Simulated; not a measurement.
Reference: TlBr (Pm-3m), PBEsol+D3BJ with spin-orbit coupling, rigid bands (plane waves, PAW); axes and stresses refer to this cell.

```yaml
crystal:
  lattice:
    - [3.84231, 0.00000, 0.00000]
    - [0.00000, 3.84231, 0.00000]
    - [0.00000, 0.00000, 3.84231]
  atoms:
    - { symbol: Tl, position: [0.00000, 0.00000, 0.00000] }
    - { symbol: Br, position: [0.50000, 0.50000, 0.50000] }
```

The Seebeck coefficient, p-type 1e19 cm⁻³ comes out as 233 μV/K, the hole conductivity mass comes out as 0.29 mₑ and the band gap is 0.63 eV.

Problem. Change: functional PBE, cell relaxed with it. What happens to Seebeck coefficient, p-type 1e19 cm⁻³, hole conductivity mass, band gap?

Solution. Seebeck coefficient, p-type 1e19 cm⁻³ goes up to 273 μV/K; hole conductivity mass goes up to 0.43 mₑ; band gap rises to 1.25 eV.

Problem. Change: hydrostatic pressure 2 GPa. What happens to Seebeck coefficient, p-type 1e19 cm⁻³, hole conductivity mass, band gap?

Solution. Seebeck coefficient, p-type 1e19 cm⁻³ drops to 215 μV/K; hole conductivity mass falls to 0.24 mₑ; band gap decreases to 0.31 eV.

Problem. Change: uniaxial stress along [111] of -1 GPa (compression positive). What happens to Seebeck coefficient, p-type 1e19 cm⁻³, hole conductivity mass, band gap?

Solution. Seebeck coefficient, p-type 1e19 cm⁻³ moves little, to 239 μV/K; hole conductivity mass rises to 0.30 mₑ; band gap rises to 0.67 eV.

Problem. Change: uniaxial stress along [111] of -2 GPa (compression positive). What happens to Seebeck coefficient, p-type 1e19 cm⁻³, hole conductivity mass, band gap?

Solution. The CsCl-type structure gives way under this pull: the cell stretches far along [111] and its volume grows from 56.7 to 66.4 Å³, so the values belong to another, rhombohedral structure. Seebeck coefficient, p-type 1e19 cm⁻³ falls to 174 μV/K; hole conductivity mass grows to 0.34 mₑ; band gap decreases to 0.60 eV.

Problem. Change: uniaxial stress zz = -2 GPa (compression positive). What happens to Seebeck coefficient, p-type 1e19 cm⁻³, hole conductivity mass, band gap?

Solution. Seebeck coefficient, p-type 1e19 cm⁻³ drops to 166 μV/K; hole conductivity mass increases to 0.33 mₑ; band gap drops to 0.57 eV.

Masses are for dilute carriers at 300 K, harmonic means over directions unless an axis is named. Seebeck coefficients are for the stated density at 300 K, with one relaxation time for all states and whether or not that doping can be reached. Stresses and pressures are the targets of the relaxation.  Except at -2 GPa along [111], the structure type is held under load, also where the real crystal would transform.

PBEsol with a dispersion correction tends to overbind, so the cell can be several per cent short, in bad cases over ten, which usually narrows a gap: TlBr (Pm-3m).
